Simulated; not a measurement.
# GaCuSe2: response to strain

The parent structure is GaCuSe2 in the chalcopyrite structure (space group I-42d, No. 122; a = 5.672 Å, c = 11.263 Å). Axes: x, y, z lie along a, b, c of the conventional cell.

Strains are applied to the cell and any free atomic positions relax; under biaxial strain the out-of-plane vector relaxes too.

Computed with Kohn–Sham DFT with the PBE functional, run with PAW and 420 eV plane waves, no spin-orbit coupling.

Candidates:
(a) biaxial strain +0.55 %, plane normal [001], relaxed out of plane
(b) uniaxial strain ε_xx = +5.25 %
(c) isotropic strain −5.13 %

Notes on the quantities. energy relative to the base: free energy F.

### Question
Order them by energy relative to the base, lowest first.

### Answer
(a) biaxial strain +0.55 %, plane normal [001], relaxed out of plane (+0.3 meV/atom), (b) uniaxial strain ε_xx = +5.25 % (+16 meV/atom), (c) isotropic strain −5.13 % (+123 meV/atom)

Stability against distortions was not tested. The final runs are not spin-polarised.
